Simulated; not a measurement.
Start from SnPbO₃ in the cubic perovskite structure, with Pb on the A site and Sn at the centres of the oxygen octahedra (space group Pm-3m, No. 221; a = 4.0724 Å; a cell from a computed database, its experimental status unchecked).

Levels (PAW): PBEsol (420 eV, without spin-orbit coupling); HSE06 (420 eV, without spin-orbit coupling).

The geometry is relaxed with PBEsol.

| Property | Value |
|---|---|
| PBEsol band gap | 1.41 eV |

Task: Predict the band gap from HSE06.

Result: The band gap increases by 1.758 eV (1.41 eV → 3.16 eV).

Single points use the geometry relaxed with PBEsol. HSE06 gaps are upper bounds (no full band path). Spin-orbit coupling, missing from the scalar runs, can matter with Pb. No phonon test of stability was made. Many cubic perovskites are stable only at high temperature; tilts and polar distortions were not tested.
